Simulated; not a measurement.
## BaTiO3: uniaxial strain ε_zz = +0.68 %

Take BaTiO$_{3}$ (space group Amm2, No. 38; a = 3.964 Å, b = 5.716 Å, c = 5.748 Å) as the base. Axes: x, y, z lie along a, b, c of the conventional cell.

The change: the cell is stretched by 0.68 % along z with no lateral relaxation; the atoms relax in the strained cell.

Calculations: r2SCAN, PAW, 500 eV (no spin-orbit coupling), earlier PAW set. Γ-centred 8×8×8 mesh, Fermi–Dirac width 0.05 eV.

```tsv
quantity	base	changed	shift
volume per atom	13.02 Å³	13.11 Å³	+0.09 Å³
space group	Amm2 (No. 38)	Amm2 (No. 38)	–
energy relative to the base (free energy F)	0 meV/atom	+0.4 meV/atom	+0.4 meV/atom
band gap	2.66 eV	2.70 eV	+0.04 eV
gap character	indirect, T → Γ	indirect, T → Γ	–
electron mass	0.56 mₑ along a, 1.4 mₑ along b, 0.91 mₑ along c (at Γ)	0.57 mₑ along x, 1.4 mₑ along y, 0.97 mₑ along z (at Γ)	–
hole mass	0.91 mₑ along a, 1.6 mₑ along b, 2.4 mₑ along c (at T)	0.93 mₑ along x, 2.6 mₑ along y, 2.3 mₑ along z (at T)	–
stress (xx, yy, zz, yz, xz, xy; compression positive)	–	(-0.64, 0.01, -1.31, 0.00, 0.00, 0.00) GPa	–
```

Masses are band curvatures over ±0.01 Å⁻¹ around the edge. No phonon test of stability was made. All final runs are without spin polarisation. This is not the structure that BaTiO3 has at room temperature and ambient pressure.
